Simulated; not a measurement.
Inside the gap of an insulator the Bloch states are evanescent, with a wavenumber k + iκ along the transport direction.

Data:

```
LiBr
1.0
    3.85047     0.00000     0.00000
    0.00000     5.44538     0.00000
    1.92523     2.72269     1.92523
Li Br
1 1
Direct
  0.00000   0.00000   0.00000
  0.00000   0.50000   0.00000
```

The cell is taken as given; by r2SCAN it stands under a pressure of 0.6 GPa.

Transport runs along the normal of the first two printed cell vectors, the (110) plane of the conventional cell.

No gap correction and no spin-orbit coupling; mid-gap is the computed energy nearest the middle.

Question: Compute, with r2SCAN, the band gap and the smallest decay constant κ at mid-gap.

Answer: Gap 5.97 eV on a 16×16×16 mesh; κ = 0.347 1/Å, at (0.500, 0.500) of the in-plane reciprocal vectors. At the zone centre the slowest state has κ = 0.35 1/Å.
